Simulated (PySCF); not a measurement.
PySCF 2.14.0, WB97X/def2-tzvp: Hf(S)(F)2 ([F][Hf]([F])=[S]), 4 atoms. The geometry is a generated start, not checked to be a minimum at this level.

```
Quantity                                                  Result
-------------------------------  -------------------------------
task                                                      energy
method                                                     wb97x
basis                                                  def2-tzvp
mol.max_memory                                           7000 MB
mf.init_guess                                    minao (default)
mf.DIIS                                          CDIIS (default)
mf.diis_space                                        8 (default)
mf.conv_tol                                      1e-09 (default)
mf.grids.level                                       3 (default)
effective core potentials        those of the basis set, past Kr
basis functions (reference run)                              139
grid points (reference run)                                71200
```

```xyz
4

Hf    -0.2660    -0.4237    -0.1812
S      1.9530    -0.4522    -0.6016
F     -0.6100    -0.2471     1.6579
F     -1.0769     1.1230    -0.8752
```
Charge 0, spin multiplicity 1.

The reference run uses exact four-centre integrals. One run each, on a shared machine, so no times are given.

Settings tried, all else as in the reference:
- density fitting of J alone, exact K
- COSX exchange (sgx_fit, pjs) with fitted J, mf.with_df.grids_level_i = 1, mf.with_df.grids_level_f = 4
- COSX exchange (sgx_fit, pjs) with fitted J, mf.with_df.grids_level_i = 1, mf.with_df.grids_level_f = 1
- density fitting, auxbasis = autoaux
- COSX exchange (sgx_fit, pjs) with fitted J, mf.with_df.grids_level_i = 1, mf.with_df.grids_level_f = 2 (default)
- density fitting, auxbasis = def2-universal-jfit
- density fitting
- COSX exchange (sgx_fit, pjs) with fitted J, mf.with_df.grids_level_i = 1, mf.with_df.grids_level_f = 3

Which of these stay within 1.0 meV/atom in energy of the reference run?

Within it: density fitting, auxbasis = autoaux; density fitting; COSX exchange (sgx_fit, pjs) with fitted J, mf.with_df.grids_level_i = 1, mf.with_df.grids_level_f = 3; density fitting of J alone, exact K; COSX exchange (sgx_fit, pjs) with fitted J, mf.with_df.grids_level_i = 1, mf.with_df.grids_level_f = 4; COSX exchange (sgx_fit, pjs) with fitted J, mf.with_df.grids_level_i = 1, mf.with_df.grids_level_f = 2 (default). At the edge (between 0.75 and 1.33 times the tolerance): COSX exchange (sgx_fit, pjs) with fitted J, mf.with_df.grids_level_i = 1, mf.with_df.grids_level_f = 1. Outside: density fitting, auxbasis = def2-universal-jfit.

| setting | energy against the reference |
|---|---|
| density fitting, auxbasis = autoaux | +0.0083 meV/atom |
| density fitting | −0.21 meV/atom |
| COSX exchange (sgx_fit, pjs) with fitted J, mf.with_df.grids_level_i = 1, mf.with_df.grids_level_f = 3 | −0.31 meV/atom |
| density fitting of J alone, exact K | −0.33 meV/atom |
| COSX exchange (sgx_fit, pjs) with fitted J, mf.with_df.grids_level_i = 1, mf.with_df.grids_level_f = 4 | −0.33 meV/atom |
| COSX exchange (sgx_fit, pjs) with fitted J, mf.with_df.grids_level_i = 1, mf.with_df.grids_level_f = 2 (default) | −0.36 meV/atom |
| COSX exchange (sgx_fit, pjs) with fitted J, mf.with_df.grids_level_i = 1, mf.with_df.grids_level_f = 1 | −0.80 meV/atom |
| density fitting, auxbasis = def2-universal-jfit | +2600 meV/atom |

Total energies are compared; such shifts often cancel in part in energy differences. sgx_fit (COSX, pjs=True) fits J as well, so its difference is the sum of the grid's shift in exchange and the fit's in Coulomb. def2-universal-jfit is made for Coulomb alone and misses functions that exchange needs. No test of the SCF solution's stability was run. Also tried and not ranked: density fitting, auxbasis = def2-universal-jkfit (same energy as a listed run). The tolerance is a choice made for this comparison.
